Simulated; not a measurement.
The reference is SnSe$_{2}$ in the CdI2 type structure (space group P-3m1, No. 164; a = 3.794 Å, c = 5.744 Å; layered, stacked along the Cartesian z axis).

Method: plane-wave PAW DFT at the PBEsol-D3(BJ) level (unnamed code 420 eV), spin-orbit coupling left out.

Base values:

The pressure is 0.0 GPa and the band gap comes out as zero.

One thing is altered: every lattice vector is shortened by 2.50 %; the atoms relax in the strained cell.

Q: Predict the new pressure, largest internal atomic displacement, energy relative to the base and band gap.

A: The pressure (mean of the normal stresses, compression positive) goes from zero to 4.5 GPa; the largest internal atomic displacement is 0.062 Å; the energy rises by 23 meV/atom; the band gap is still zero.

A case with no gap was solved on a k-mesh chosen for an insulator, which is coarse for it. No phonon test of stability was made. The final runs are not spin-polarised. Gaps under 0.05 eV, about the width of the smearing, are given as zero. A zero or small gap of SnSe2 can be the functional's error rather than a property of the material.
